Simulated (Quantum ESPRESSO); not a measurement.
Worked example: self-consistent single point of YP (Fm-3m, 2 atoms in the cell) in Quantum ESPRESSO.

Computed with LDA (PW92), PseudoDojo standard norm-conserving (LDA) pseudopotentials (plane waves; Quantum ESPRESSO 7.5).

The change in words: lattice scaled by 0.98. Reference geometry:
```
CELL_PARAMETERS angstrom
      0.00000     2.84070     2.84070
      2.84070     0.00000     2.84070
      2.84070     2.84070     0.00000
ATOMIC_POSITIONS crystal
  Y  0.00000 0.00000 0.00000
  P  0.50000 0.50000 0.50000
```

Reference input (self-consistent single point, DFT, LDA (PW92), plane waves, PseudoDojo standard norm-conserving (LDA) pseudopotentials): ecutwfc = 75 Ry; occupations = smearing; smearing = gaussian; degauss = 0.019992 Ry; potentials = {Y: Y.upf, P: P.upf}; K_POINTS = automatic 13 13 13 0 0 0; conv_thr = 1e-10 Ry. This run's input differs from it in these lines:

```diff
@@ -28,5 +28,5 @@
 CELL_PARAMETERS {angstrom}
-   0.0000000000     2.8407050000     2.8407050000
-   2.8407050000     0.0000000000     2.8407050000
-   2.8407050000     2.8407050000     0.0000000000
+   0.0000000000     2.7838910000     2.7838910000
+   2.7838910000     0.0000000000     2.7838910000
+   2.7838910000     2.7838910000     0.0000000000
```

Output, abridged:

```
     Self-consistent Calculation

     iteration #  1     ecut=    75.00 Ry     beta= 0.70

     Threshold (ethr) on eigenvalues was too large:
     Diagonalizing with lowered threshold

     total energy              =     -95.83687365 Ry
     estimated scf accuracy    <       0.10474392 Ry

     iteration #  2     ecut=    75.00 Ry     beta= 0.70

     total energy              =     -95.86517512 Ry
     estimated scf accuracy    <       0.06366356 Ry

     iteration #  3     ecut=    75.00 Ry     beta= 0.70

     total energy              =     -95.87750065 Ry
     estimated scf accuracy    <       0.00042344 Ry

   [... 4 blocks of this kind left out ...]

     iteration #  8     ecut=    75.00 Ry     beta= 0.70

     total energy              =     -95.87782095 Ry
     estimated scf accuracy    <          3.1E-09 Ry

     iteration #  9     ecut=    75.00 Ry     beta= 0.70
     End of self-consistent calculation

     the Fermi energy is     9.9123 ev

!    total energy              =     -95.87782096 Ry
     estimated scf accuracy    <          2.6E-11 Ry
     smearing contrib. (-TS)   =      -0.00066029 Ry
     internal energy E=F+TS    =     -95.87716067 Ry

     convergence has been achieved in   9 iterations

     Forces acting on atoms (cartesian axes, Ry/au):

     atom    1 type  1   force =     0.00000000    0.00000000   -0.00000000
     atom    2 type  2   force =    -0.00000000   -0.00000000    0.00000000

     Total force =     0.000000     Total SCF correction =     0.000000

          total   stress  (Ry/bohr**3)                   (kbar)     P=       -5.51
  -0.00003748  -0.00000000  -0.00000000           -5.51       -0.00       -0.00
  -0.00000000  -0.00003748  -0.00000000           -0.00       -5.51       -0.00
  -0.00000000  -0.00000000  -0.00003748           -0.00       -0.00       -5.51

   JOB DONE.
```

The run converged in 9 iterations. Against the reference run the free energy falls by 27.1 meV/atom and the pressure goes from -5.63 to -0.55 GPa. The full log also holds: “c_bands:  1 eigenvalues not converged”.

The starting cell comes from a database of computed structures (which also holds hypothetical and non-ambient phases and stackings), without a prior relaxation at this level. For this run, on top of that: lattice scaled by 0.98.

Cost on one core of a shared machine: roughly 80 s.
